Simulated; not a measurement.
Consider Na in the bcc (W type) structure (space group Im-3m, No. 229).

```xyz
1
Lattice="-2.1111 2.1111 2.1111 2.1111 -2.1111 2.1111 2.1111 2.1111 -2.1111" Properties=species:S:1:pos:R:3 pbc="T T T"
Na     0.0000     0.0000     0.0000
```

The other end (x = 1) is K in the bcc (W type) structure (space group Im-3m, No. 229): 76.31 Å³/atom, gap zero.

Level of theory: r2SCAN (PAW, no spin-orbit coupling), earlier PAW set.

Base values:

| Property | Value |
|---|---|
| Volume per atom | 37.64 Å³ |
| Band gap | zero |

Perturbation: a fraction x = 0.25 of the Na sites is given to K, ordered in a cell of 4 atoms (starting symmetry Immm) and fully relaxed.

Starting cell:

```yaml
crystal:
  lattice:
    - [0.00000, 0.00000, -4.55669]
    - [-4.55669, 4.55669, 0.00000]
    - [6.83503, 2.27834, 2.27834]
  atoms:
    - { symbol: Na, position: [0.00000, 0.00000, 0.00000] }
    - { symbol: Na, position: [0.50000, 0.50000, 0.00000] }
    - { symbol: Na, position: [0.25000, 0.75000, 0.50000] }
    - { symbol: K, position: [0.75000, 0.25000, 0.50000] }
```

**Question.** How does this affect the mixing energy?

**Answer.** The mixing energy amounts to +0.03 eV/atom (to 0.01 eV only: unlike meshes or grids).

**Question.** Predict the new volume per atom.

**Answer.** The volume per atom increases by 8.58 Å³ (37.64 Å³ → 46.22 Å³).

**Question.** Estimate the effect on the band gap.

**Answer.** The band gap remains zero.

These are small ordered cells, not random alloys; other orderings at the same x differ. Stability against distortions was not tested.
